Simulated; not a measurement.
Start of a relaxation of (InP)7/(MgSe)1 wurtzite (11-20) superlattice on MgSe (InP and MgSe held in this type, which need not be the stable form):

```xyz
32
Lattice="7.3738 0.0000 0.0000 0.0000 6.8643 0.0000 0.0000 0.0000 16.8703" Properties=species:S:1:pos:R:3 pbc="T T T"
In     0.0000     0.0000     0.0000
P      0.0000     2.5810     0.0000
In     4.9159     3.4321     0.0000
P      4.9159     6.0131     0.0000
In     3.6869     0.0000     2.1059
P      3.6869     2.5810     2.1059
In     1.2290     3.4321     2.1059
P      1.2290     6.0131     2.1059
In     0.0000     0.0000     4.2119
P      0.0000     2.5810     4.2119
In     4.9159     3.4321     4.2119
P      4.9159     6.0131     4.2119
In     3.6869     0.0000     6.3178
P      3.6869     2.5810     6.3178
In     1.2290     3.4321     6.3178
P      1.2290     6.0131     6.3178
In     0.0000     0.0000     8.4237
P      0.0000     2.5810     8.4237
In     4.9159     3.4321     8.4237
P      4.9159     6.0131     8.4237
In     3.6869     0.0000    10.5297
P      3.6869     2.5810    10.5297
In     1.2290     3.4321    10.5297
P      1.2290     6.0131    10.5297
In     0.0000     0.0000    12.6356
P      0.0000     2.5810    12.6356
In     4.9159     3.4321    12.6356
P      4.9159     6.0131    12.6356
Mg     3.6869     0.0000    14.7530
Se     3.6869     2.5810    14.7530
Mg     1.2290     3.4321    14.7530
Se     1.2290     6.0131    14.7530
```

These are PBE (plane waves to 420 eV, PAW) values and carry that method's errors. Spin–orbit coupling is left out. Its k-point mesh 3×4×2, Fermi–Dirac width 0.01 eV.

Held fixed: cell quantities a, b, angles; free forces relaxed under 0.02 eV/Å.

What does it relax into, and how much energy is released?

The energy falls by 0.444 eV, and the end has space group Pmc2_1, which the start had and the run cannot lower.

```xyz
32
Lattice="7.3738 0.0000 0.0000 0.0000 6.8643 0.0000 0.0000 0.0000 16.8645" Properties=species:S:1:pos:R:3 pbc="T T T"
In    -0.0964     0.0520     0.1349
P      0.0294     2.5985    -0.0191
In     5.0123     3.4842     0.1349
P      4.8865     6.0307    -0.0191
In     3.7045    -0.0211     2.1080
P      3.6623     2.5658     2.1218
In     1.2114     3.4111     2.1080
P      1.2536     5.9980     2.1218
In     0.0027    -0.0149     4.2193
P     -0.0144     2.5692     4.2186
In     4.9132     3.4172     4.2193
P      4.9303     6.0013     4.2186
In     3.6898    -0.0149     6.3156
P      3.6703     2.5681     6.3156
In     1.2261     3.4172     6.3156
P      1.2456     6.0002     6.3156
In     0.0027    -0.0149     8.4119
P     -0.0144     2.5692     8.4126
In     4.9132     3.4172     8.4119
P      4.9303     6.0013     8.4126
In     3.7045    -0.0211    10.5232
P      3.6623     2.5658    10.5095
In     1.2114     3.4111    10.5232
P      1.2536     5.9980    10.5095
In    -0.0964     0.0520    12.4964
P      0.0294     2.5985    12.6504
In     5.0123     3.4842    12.4964
P      4.8865     6.0307    12.6504
Mg     3.7196    -0.0168    14.7479
Se     3.7086     2.6122    14.7479
Mg     1.1963     3.4153    14.7479
Se     1.2073     6.0443    14.7479
```
